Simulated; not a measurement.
Levels about the gap of amorphous Si$_{28}$C$_{16}$N$_{24}$CoH$_{8}$ (77 atoms in a cell of 1008 Å³, 2.28 g/cm³; zone centre alone, so wide bands show as single levels with stretches between that a denser mesh fills), at the geometry that PBE relaxed, where it gives 0.0 GPa on a denser mesh. The participation number counts the atoms over which a state spreads; weights are charges in smoothed Voronoi cells. The levels come from a single point, so bond lengths are those of that geometry. Method of the levels: PBE, scalar-relativistic without spin-orbit coupling. Sampling: the zone centre alone; Fermi-Dirac width 0.01 eV; collinear spin, started from moments on atoms; no Hubbard U, moments started parallel, and no other order was tried (at the end a net moment of 1.0 μB). In the spin-polarised cell the level spacing at the Fermi energy can part levels of unlike spin. The spacing of 0.35 eV is taken at the zone centre alone, so it is a value of this cell and mesh.

It comes from a melt-quench run on a machine-learned potential (CHGNet), relaxed afterwards by DFT. N atoms were pushed apart under 1.9 Å during the dynamics, to hinder bonds among them. The hot cell started wider than the set density and was brought back towards it in steps. It is the lowest in DFT energy of 2 quenches. It is a model cell: composition and starting density were chosen by hand, and all elements were melted together. No dispersion term was used. Its density started from a set value of 2.39 and ended at 2.28 g/cm³. The simulated quench (nominally 630 K/ps over its main leg) is rapid and tends to freeze in more defects than a deposited or slowly cooled glass has. One small periodic cell is one sample of the glass; other quenches scatter about these values. The volume was free in the relaxation, at fixed shape. Stress components on the final sampling reach 2.1 GPa. On a 2×2×2 Γ-centred mesh force components of up to 0.21 eV/Å stay, since the relaxation ran on the zone centre alone.

```
E - E(highest filled), eV  filling  spin  participation number        largest on  weight Si  weight C  weight Co  weight N
-------------------------  -------  ----  --------------------  ----------------  ---------  --------  ---------  --------
-0.69                       filled    up                  24.3  Si, 4 neighbours       0.43      0.22       0.08      0.24
-0.67                       filled    dn                  21.4  Co, 4 neighbours       0.42      0.22       0.11      0.24
-0.58                       filled    up                   9.0  Co, 4 neighbours       0.37      0.16       0.30      0.13
-0.56                       filled    dn                  10.1  Co, 4 neighbours       0.41      0.14       0.28      0.14
-0.32                       filled    up                   8.1   C, 3 neighbours       0.29      0.34       0.00      0.28
0.00                        filled    up                  12.6  Co, 4 neighbours       0.22      0.33       0.21      0.19
0.00                        filled    dn                  12.9  Co, 4 neighbours       0.23      0.33       0.21      0.19
0.35                         empty    dn                  22.5  Si, 3 neighbours       0.49      0.22       0.04      0.18
0.43                         empty    up                  24.8  Si, 3 neighbours       0.56      0.14       0.07      0.19
0.60                         empty    up                  19.7   C, 3 neighbours       0.25      0.37       0.09      0.23
0.60                         empty    dn                  25.8   C, 3 neighbours       0.28      0.35       0.09      0.20
0.64                         empty    dn                  22.1   C, 3 neighbours       0.32      0.31       0.03      0.26
0.79                         empty    up                  15.2  Co, 4 neighbours       0.33      0.26       0.20      0.14
0.80                         empty    dn                  15.4  Co, 4 neighbours       0.34      0.26       0.20      0.14
```

Most localised among these is the filled level at -0.32 eV, on a C atom, which has 3 neighbours (H 1.10 Å, N 1.39 Å, Si 1.84 Å).
